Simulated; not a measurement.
Surface energy of the (111) (indexed on the two-atom tetragonal cell) surface of TiAl in its 1x1 cell (cut with top plane Al, bottom plane Ti), outermost plane spacing 0.90 Å in the ideal cut, worked from total energies, which count from the potentials' own zero.

Computed with PBE (plane waves to 420 eV, PAW).

Model: 12-atom slab, Al6Ti6, 9.9 Å thick at the start (thin: gaps and levels are the slab's own), 10x8x1 mesh, Fermi-Dirac 0.1 eV, dipole correction, all atoms relaxed; held to the part of the start's symmetry that mesh and held atoms allow; no spin, no spin-orbit, no U.

| quantity | value |
|---|---|
| slab, Al6Ti6 | -18223.2018 eV |
| bulk cell, AlTi, on the slab's in-plane mesh | -3037.9800 eV |
| area of one face | 18.107 Å² |

Problem. What surface energy follows, as the mean over the slab's two faces?

Solution. the slab holds N = 6 bulk cells, so E(slab) − N·E(bulk) = 4.678 eV. Divided by 2A = 36.21 Å² this is 129.2 meV/Å², and with 1 eV/Å² = 16.02 J/m², γ = 2.07 J/m².
